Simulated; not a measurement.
Coverage and cell size: N on the 1x1 (0001) surface of hexagonal WC (cut with top plane W), one adsorbate a cell, in each cell the lowest of the starts that converged. Energies against ½ N2(g), without dispersion, zero-point or thermal terms; small cells hold the layer to their symmetry. A negative adsorption energy means that the adsorbate is more stable on the surface than in its reference.

Host crystal: hexagonal WC, a metal or without a clear band gap (PBE).

The numbers are results of PBE (plane waves to 420 eV, PAW), not measurements.

```csv
"area an adsorbate, end state",atoms,E_ads (eV),height (Å),Δ work function (eV),rough cost
"7 Å², bonded to 3 W",8,-1.12,1.10,1.85,around 4 core-minutes (rough)
"15 Å², bonded to 3 W",15,(withheld),1.13,(withheld),very roughly 4 core-minutes
"30 Å², bonded to 3 W",29,-1.94,1.15,0.36,about 24 core-minutes (a rough figure)
```

Q: Fill in the missing entries.

A: 
- 15 Å², bonded to 3 W, E_ads (eV): -1.70
- 15 Å², bonded to 3 W, Δ work function (eV): 1.04
